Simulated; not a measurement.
A bare Ni wire along [111], 19 atoms a period, relaxed period 5.889 Å, atoms relaxed at each strain.

| strain | energy (meV a period) | axial force (nN) |
|---|---|---|
| -0.015 | +36.7 | -1.35 |
| +0.015 | +34.1 | +1.22 |

The numbers are results of PBE (plane waves to 420 eV, PAW), not measurements. Mesh 1×1×10. Collinear spin, started with parallel moments, and moments remain. Periodic along z alone, with about 11 Å of vacuum beside it. An idealised model, cut from the bulk lattice. Only distortions within the start's symmetry and period were free. No Hubbard term is applied. Fermi–Dirac width 0.05 eV. Buckling under compression is shut out by symmetry and the short period. Energies are free energies at a Fermi–Dirac width of 0.05 eV, from the unstrained cell.

Largest distance between nuclei across the axis 5.5 Å.

Task: Work out the axial stiffness dF/dε in two ways, and what it means for a modulus.

Result: From the forces: (+1.22 − (-1.35))/0.030 = 85.7 nN. From the energies: (E₊ + E₋)/(ε² c) = 0.0708 eV/(0.015² × 5.889 Å) = 53.43 eV/Å = 85.6 nN. The two agree to within 1 %. A modulus needs an area, which is a convention at this size: a disc as wide as the nuclei (5.5 Å) gives 361 GPa, one 2.5 Å wider 170 GPa.
